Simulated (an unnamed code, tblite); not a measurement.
## Enthalpy of formation of antifluorite Be₂C: levels of theory against measurement

Reference value: -0.314 eV/atom (measured, 298 K, copied from a table, unchecked, not corrected to a static lattice, our sources range from -0.404 to -0.314; as tabulated in Wang et al. (2021), doi:10.1038/s41598-021-94550-5).

Question: Put these levels in order of the enthalpy of formation that they give for antifluorite Be₂C, smallest first: GFN1-xTB (tblite), LDA (unnamed code), PBE-D4 (unnamed code).

Answer: LDA (-0.301 eV/atom), PBE-D4 (-0.266 eV/atom), GFN1-xTB (0.472 eV/atom)

Differences against the reference: GFN1-xTB +0.786 eV/atom, LDA +0.013 eV/atom, PBE-D4 +0.048 eV/atom.

The reference isn't brought to a static lattice, while the calculations are for one, so the differences are not the levels' errors alone.  A ± on a computed value is a rough bar: the spread of its extrapolation, a floor set from checks against published values, or a statistical error. GFN1-xTB: the method was fitted mainly to molecules. GFN1-xTB: the run uses a supercell at the zone centre in place of a k mesh. GFN1-xTB: the relaxed cell of beryllium metal, one of the two reference elements, lies far from the real one, and the formation enthalpy rests on it. Each level is taken at its own relaxed cell. The unnamed code's density-functional and Hartree–Fock values are scalar-relativistic unless marked +SOC, with PAW data made under PBE.

Differences are worked out from the printed values.
